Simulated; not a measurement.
Worked example: self-consistent single point of LaOF (R-3m, 6 atoms in the cell) in the unnamed code

Method: LDA (PW92), PAW files made with PBE (plane waves; the unnamed code).

Input:

Unnamed-code input:
```yaml
# LaOF
crystal:
  lattice:
    - [2.060744, 1.189771, 6.857725]
    - [-2.060744, 1.189771, 6.857725]
    - [0.000000, -2.379542, 6.857725]
  atoms:
    - { symbol: La, position: [0.741900, 0.741900, 0.741900] }
    - { symbol: La, position: [0.258100, 0.258100, 0.258100] }
    - { symbol: O, position: [0.622707, 0.622707, 0.622707] }
    - { symbol: O, position: [0.377293, 0.377293, 0.377293] }
    - { symbol: F, position: [0.870660, 0.870660, 0.870660] }
    - { symbol: F, position: [0.129340, 0.129340, 0.129340] }
basis:
  ecutwfc: 30.9 Ry
kpoints:
  mp_grid: { grid: [7, 7, 7] }
hamiltonian:
  xc: lda
  pseudopotentials: { paw: { folder: ./paw }, kind: paw }
scf:
  occupations: { method: fixed }
output:
  forces: true
  eigenvalues: true
  stress: true
```

Output (repeated stretches shortened):

```
basis.fft_grid_basis auto: the FFT boxes are laid along the combinations [[1, 0, -1], [0, 1, -1], [0, 0, 1]] of the cell's own vectors, 4.121, 4.121 and 7.259 …
Pseudopotentials: kind: paw
Pseudopotential: La, paw, valence charge 11
Pseudopotential: O, paw, valence charge 6
Pseudopotential: F, paw, valence charge 7
Crystal: 6 atoms, lattice volume = 100.883 Å³
Basis set: ecut = 420.4159175005146 eV, 1925 PW (Γ), FFT grids on a1−a3, a2−a3, a3
Bands: 30, of which v1, the nominal top of the filled ones, is band 24 counted from 1 (23 counted from 0)
Symmetry: 12 space group operations
Space group: R-3m (ITA 166), of the structure as read, at distance tolerance 4.7e-5 Å
k-points: 44 of 343
PAW frozen core: La, regenerated for the run's functional, and the local potential with it
PAW frozen core: O, regenerated for the run's functional, and the local potential with it
PAW frozen core: F, regenerated for the run's functional, and the local potential with it
Initial density: superposition of atomic densities (chi_scale 0.1, normalization cell, long waves kept (reshape's long-wave potential 0.37 eV rms))
Initial wavefunctions: pseudopotential atomic-orbital guess
Eigensolver: davidson
Functional: x = slater, c = lda
SCF iter   1: F=—  HF=-14882.078833 eV  |F-HF|=—  |Δ(HF+E_count)|=         —  Δρ=5.08e-1  dr2=3.98e2  ethr=3.10e-3  ⟨swp⟩=3.2  Hψ=4944  notcnv=0  defer=14
all-band conjugate gradients solve this SCF's bands
WARN: iter 1: σ=0 fill of 24 bands saw a band overlap (occupied 8.7591 eV > unoccupied 8.7440 eV) — on an unconverged iterate often a transient of an (band_overlap_at_count)
preconditioner: auto → Resta (q_TF=auto, 2.411 Å⁻¹)
SCF iter   2: F=—  HF=-14893.847718 eV  |F-HF|=—  |Δ(HF+E_count)|=    1.18e1  Δρ=3.51e-1  dr2=7.90e1  ethr=3.10e-3  ⟨swp⟩=9.4  Hψ=12845  notcnv=0  defer=197
SCF iter   3: F=—  HF=-14870.746251 eV  |F-HF|=—  |Δ(HF+E_count)|=    2.31e1  Δρ=1.57e-1  dr2=2.00e1  ethr=3.10e-3  ⟨swp⟩=5.0  Hψ=4021  notcnv=0  defer=156
SCF iter   4: F=—  HF=-14863.593633 eV  |F-HF|=—  |Δ(HF+E_count)|=    7.15e0  Δρ=3.21e-2  dr2=1.03e0  ethr=3.10e-3  ⟨swp⟩=8.0  Hψ=4937  notcnv=0  defer=176
SCF iter   5: F=—  HF=-14863.180705 eV  |F-HF|=—  |Δ(HF+E_count)|=   4.13e-1  Δρ=9.09e-3  dr2=8.02e-2  ethr=2.15e-3  ⟨swp⟩=9.8  Hψ=5057  notcnv=0  defer=206
SCF iter   6: F=—  HF=-14863.167906 eV  |F-HF|=—  |Δ(HF+E_count)|=   1.28e-2  Δρ=4.08e-3  dr2=1.27e-2  ethr=1.67e-4  ⟨swp⟩=6.2  Hψ=3627  notcnv=0  defer=204
SCF iter   7: F=—  HF=-14863.168627 eV  |F-HF|=—  |Δ(HF+E_count)|=   7.22e-4  Δρ=3.15e-3  dr2=8.53e-3  ethr=2.65e-5  ⟨swp⟩=7.0  Hψ=3188  notcnv=0  defer=223
SCF iter   8: F=—  HF=-14863.167316 eV  |F-HF|=—  |Δ(HF+E_count)|=   1.31e-3  Δρ=5.63e-4  dr2=4.60e-4  ethr=1.78e-5  ⟨swp⟩=5.8  Hψ=2429  notcnv=0  defer=191
SCF iter   9: F=—  HF=-14863.167458 eV  |F-HF|=—  |Δ(HF+E_count)|=   1.42e-4  Δρ=1.94e-4  dr2=4.37e-5  ethr=9.58e-7  ⟨swp⟩=3.9  Hψ=2626  notcnv=0  defer=184
SCF iter  10: F=—  HF=-14863.167459 eV  |F-HF|=—  |Δ(HF+E_count)|=   1.22e-6  Δρ=4.40e-5  dr2=2.71e-6  ethr=9.10e-8  ⟨swp⟩=2.5  Hψ=2290  notcnv=0  defer=175
SCF iter  11: F=—  HF=-14863.167459 eV  |F-HF|=—  |Δ(HF+E_count)|=   4.04e-8  Δρ=1.85e-5  dr2=3.76e-7  ethr=5.65e-9  ⟨swp⟩=2.0  Hψ=1987  notcnv=0  defer=170
SCF iter  12: F=-14863.167459 eV  HF=-14863.167459 eV  |F-HF|=5.24e-9  |Δ(HF+E_count)|=   9.02e-8  Δρ=2.17e-6  dr2=8.65e-9  ethr=2.08e-10  ⟨swp⟩=26.0  Hψ=13873  notcnv=0
SCF 1 converged in 12 iterations: F = -14863.167459 eV  dr2 = 8.65e-9
SCF converged after 12 iterations
Free energy (F): -14863.167459 eV
Harris-Foulkes:  -14863.167459 eV  (|F-HF|=5.24e-9)
Internal energy: -14863.167459 eV  (E = F + TS)
E sigma→0 (E₀):  -14863.167459 eV
Fermi energy:    7.146818 eV
--- Per-component energies (eV) ---
  E_band       = -136.485177
  E_kinetic    = 1093.908779
  E_local      = -2490.246054  (includes V_loc(G=0)·N_el)
  E_nonlocal   = 468.555094
  E_hartree    = 922.928580
  E_xc         = -575.336435
  E_vxc        = -665.992972  (∫ρ·V_xc dr)
  E_paw        = -11174.321116  (= ΣΔE_a)
  E_vpaw       = -388.568888  (= ΣTr[D̂ρ^β])
  E_aug_tail   = 0.002981  (compensation charges beyond the density's cutoff)
  E_ewald      = -3109.723286
  E_core_change = 1.063999  (= ΣΔE_core)
  E_smearing   = -0.000000  (= −TS)
  E_closure    = 0.000000  (closes the sum)
  Σ components = -14863.167459   (vs F -14863.167459, Δ=0.00e0)
--- Forces (eV/Å), atoms counted from 1 ---
  atom   1  La     0.00000000     0.00000000    -0.35772047
  atom   2  La     0.00000000    -0.00000000     0.35772047
  atom   3  O      0.00000000    -0.00000000     0.11558341
  atom   4  O      0.00000000     0.00000000    -0.11558341
  atom   5  F      0.00000000    -0.00000000     0.08927722
  atom   6  F      0.00000000     0.00000000    -0.08927722
  max |Σ_I F_I| component: 9.71e-17 eV/Å
--- Stress (GPa, compression-positive) ---
      -11.816670       0.000000      -0.000000
        0.000000     -11.816670       0.000000
       -0.000000       0.000000     -11.719642
  P = ⅓ Tr σ = -11.7843 GPa (-117.843 kbar)
  The stress holds the Pulay correction. Without it, at fixed plane waves, as pw.x and ABINIT print it: P = -12.1937 GPa
--- Band table (eV; the first three rows and the last of 44) ---
  k-point 0: bands = ["-22.8096", "-22.6742", "-14.4625", "-14.0995", "-8.8141", "-7.7043", "-6.3011", "-6.3011", "-6.1349", "-6.1349", "-6.1053", "-5.1848", "2.9096", "3.0625", "3.0625", "3.6825", "3.6825", "3.9411", "5.8887", "5.9080", "5.9080", [...]
  k-point 1: bands = ["-22.7877", "-22.6649", "-14.4609", "-14.1342", "-8.9138", "-8.0493", "-6.3362", "-6.1893", "-6.1760", "-6.1258", "-5.9267", "-5.0965", "2.9668", "3.1207", "3.2041", "3.7938", "3.7962", "3.8594", "5.7634", "5.8938", "5.9614", [...]
  k-point 2: bands = ["-22.7343", "-22.6474", "-14.4528", "-14.2187", "-9.0985", "-8.5904", "-6.4125", "-6.2975", "-6.2665", "-6.1135", "-5.4216", "-4.8986", "3.1509", "3.2433", "3.3107", "3.8824", "3.9149", "4.0228", "5.4946", "5.9203", "6.0485", [...]
  k-point 43: bands = ["-22.7551", "-22.6987", "-14.4552", "-14.1332", "-8.9209", "-8.0437", "-6.3165", "-6.2679", "-6.1973", "-6.1133", "-5.8364", "-5.1468", "3.1158", "3.2207", "3.2981", "3.7125", "3.7655", "3.8911", "5.6152", "5.7013", "5.8423", [...]
```

The run converged in 12 iterations.

The starting cell comes from a database of computed structures (which also holds hypothetical and non-ambient phases and stackings), without a prior relaxation at this level. Its lattice was rescaled by a random factor within 2.5 % of one. With a pressure of about -12 GPa the cell is away from its equilibrium volume at this level. The unnamed code's pressure includes its estimate of the finite-basis (Pulay) stress. Another mesh or the band path of this cell gives a smaller band gap than the levels on this 7×7×7 mesh, so a gap read from this run is not converged in the mesh.
